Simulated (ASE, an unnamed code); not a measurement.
A thermal frame of HfB2 (AlB2 type), cell Hf36B72, with the crystal as the starting point [in the CHGNet run: it stayed crystalline; mean temperature 306 K (target 300 K); density 11.00 g/cm³], from MD with the machine-learned potential CHGNet 0.3.0 in ASE at 300 K. DFT level: PBE (plane waves, PAW; the unnamed code).

```
Property                                           Value
-----------------  -------------------------------------
plane-wave cutoff                                 420 eV
k-points                      one point, (1/4, 1/4, 1/4)
Fermi-Dirac width                               0.086 eV
spin               not polarised; no spin-orbit coupling
```

A check of the k-sampling: on the last frame of the same run a denser mesh moved the PBE forces by 0.064 eV/Å rms, the static pressure by 0.02 GPa and the free energy by 1 meV/atom. CHGNet's forces on these frames are only 0.47 times the DFT ones, so the atoms are displaced more than DFT's own dynamics would at this temperature.

```
CELL_PARAMETERS angstrom
      9.47748     0.00000     0.00000
      0.00000    10.94576     0.00000
      0.00000     0.00000    10.48745
ATOMIC_POSITIONS crystal
  Hf 0.00482 0.00119 0.00552
  B  0.17310 0.09419 0.16274
  B  0.01452 0.17872 0.16535
  Hf 0.18078 0.25578 0.99366
  B  0.01630 0.34407 0.17412
  B  0.17403 0.42893 0.16206
  Hf 0.00047 0.02296 0.33734
  B  0.16836 0.09620 0.49822
  B  0.00642 0.17793 0.50616
  Hf 0.16515 0.26228 0.33590
  B  0.00526 0.35153 0.51341
  B  0.16841 0.42826 0.50999
  Hf 0.99007 0.00889 0.67609
  B  0.17410 0.09113 0.83978
  B  0.00398 0.17174 0.84435
  Hf 0.18051 0.26535 0.66365
  B  0.00748 0.34697 0.82569
  B  0.17469 0.43390 0.83060
  Hf 0.00467 0.50818 0.99759
  B  0.17058 0.59764 0.16868
  B  0.00894 0.67774 0.16781
  Hf 0.17597 0.76724 0.00123
  B  0.02028 0.84890 0.16748
  B  0.16661 0.92694 0.17677
  Hf 0.01748 0.50930 0.34480
  B  0.18330 0.59153 0.50440
  B  0.00769 0.67958 0.51195
  Hf 0.17790 0.76719 0.34781
  B  0.99777 0.84931 0.49957
  B  0.16512 0.93715 0.50367
  Hf 0.00699 0.51419 0.66775
  B  0.17657 0.59490 0.83751
  B  0.00930 0.67406 0.83339
  Hf 0.16300 0.75256 0.67116
  B  0.01767 0.84885 0.83326
  B  0.18394 0.92709 0.83163
  Hf 0.34324 0.00876 0.00060
  B  0.51167 0.09823 0.16733
  B  0.34280 0.16997 0.15352
  Hf 0.50147 0.25248 0.99160
  B  0.34215 0.33127 0.15174
  B  0.50081 0.42105 0.17684
  Hf 0.34461 0.01344 0.33205
  B  0.50798 0.10541 0.49142
  B  0.34046 0.17031 0.49957
  Hf 0.50408 0.26104 0.32831
  B  0.35188 0.33723 0.49745
  B  0.50245 0.42754 0.49759
  Hf 0.33744 0.00878 0.65377
  B  0.50645 0.09466 0.82604
  B  0.34409 0.16205 0.83295
  Hf 0.50004 0.25872 0.66266
  B  0.34274 0.33803 0.83551
  B  0.50431 0.42440 0.84099
  Hf 0.33169 0.51405 0.00287
  B  0.51049 0.59572 0.17090
  B  0.33282 0.69261 0.16119
  Hf 0.50469 0.76079 0.00143
  B  0.34276 0.85220 0.16347
  B  0.51627 0.92045 0.16861
  Hf 0.34259 0.50960 0.33172
  B  0.50577 0.59769 0.48545
  B  0.34305 0.66917 0.49307
  Hf 0.51995 0.76272 0.33195
  B  0.33365 0.84428 0.49821
  B  0.51100 0.91784 0.50148
  Hf 0.33975 0.49917 0.66573
  B  0.50007 0.59959 0.82873
  B  0.34244 0.67631 0.83366
  Hf 0.51341 0.75899 0.65944
  B  0.34659 0.84840 0.81934
  B  0.51370 0.92404 0.83177
  Hf 0.66567 0.00442 0.00981
  B  0.83408 0.09267 0.17163
  B  0.67069 0.17578 0.16337
  Hf 0.83320 0.26516 0.00524
  B  0.67141 0.35228 0.17632
  B  0.84072 0.43399 0.16417
  Hf 0.67498 0.01505 0.33023
  B  0.83718 0.09108 0.49799
  B  0.67113 0.18774 0.49728
  Hf 0.83531 0.25670 0.32325
  B  0.67283 0.34343 0.49276
  B  0.84222 0.43075 0.49790
  Hf 0.66923 0.01109 0.66630
  B  0.83809 0.10050 0.84375
  B  0.68330 0.18684 0.83562
  Hf 0.84345 0.26061 0.66564
  B  0.67443 0.34427 0.83224
  B  0.84252 0.41538 0.83519
  Hf 0.66894 0.51331 0.00633
  B  0.84957 0.59523 0.17495
  B  0.68106 0.67299 0.16949
  Hf 0.84221 0.75468 0.99044
  B  0.68620 0.84419 0.17141
  B  0.84341 0.91572 0.17168
  Hf 0.67156 0.51331 0.32470
  B  0.84020 0.59125 0.51053
  B  0.67448 0.67943 0.50290
  Hf 0.85412 0.75356 0.33768
  B  0.68470 0.84686 0.49139
  B  0.84183 0.92851 0.50087
  Hf 0.66325 0.50189 0.66493
  B  0.83112 0.58870 0.82964
  B  0.67908 0.67688 0.83583
  Hf 0.84020 0.75399 0.66470
  B  0.67102 0.84214 0.82559
  B  0.83606 0.92959 0.83067
```

Forces from the machine-learned potential CHGNet 0.3.0 on some atoms (eV/Å):

```tsv
atom	Fx Fy Fz
Hf10	0.688 0.031 0.103
B26	-0.485 0.036 -0.036
Hf34	0.969 0.735 -0.226
Hf40	0.673 0.591 0.238
B45	-0.281 0.838 -0.284
Hf58	0.241 -0.184 -0.142
B63	-0.097 0.833 0.380
B65	0.601 -0.007 0.215
Hf70	-0.673 -0.144 0.179
B84	-0.492 -0.384 0.069
```

**Question.** Give the DFT forces on the same atoms (eV/Å), the static pressure (no kinetic part).

**Answer.** 
| atom | Fx Fy Fz |
|---|---|
| Hf10 | 1.732 -0.028 -0.007 |
| B26 | -1.219 0.126 -0.044 |
| Hf34 | 2.484 1.912 -0.716 |
| Hf40 | 1.466 1.212 1.163 |
| B45 | -0.219 1.389 -0.486 |
| Hf58 | 0.727 -0.241 -0.517 |
| B63 | -0.032 1.447 0.885 |
| B65 | 1.074 -0.077 0.293 |
| Hf70 | -1.220 -0.195 0.655 |
| B84 | -0.551 -0.626 0.354 |
- static pressure (no kinetic part) = -0.13 GPa
